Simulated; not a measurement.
A constructed model of the (111)B surface of zinc-blende CdTe, from a spin-polarised start, Te-terminated, 2x2 Cd adatom at T1 (bottom of the slab: 2 H on 4 bottom sites)

Computed with PBE (plane waves to 420 eV, PAW).

Model: 35-atom slab, 17.2 Å thick at the start with caps and adatoms, 3x3x1 mesh, Fermi-Dirac 0.025 eV, dipole correction, 8 atoms held, the rest relaxed; symmetry of the start imposed; spin-polarised from one start with parallel moments (other orders not tried), ending with about 0.4 μB a cell, a value that depends on the mesh; orders that need a larger cell were not tried, no spin-orbit, no U. The slab shows no gap over 0.04 eV on its mesh. In PBE it lies 0.29 eV a 1x1 cell over the lowest computed structure of the same composition (2x2 Cd adatom at T4).

```json
{
  "work_function_of_the_top_face": "4.79 eV",
  "energy_released_by_relaxation": "1.21 eV",
  "cost": "about 80 core-minutes (a rough figure)"
}
```
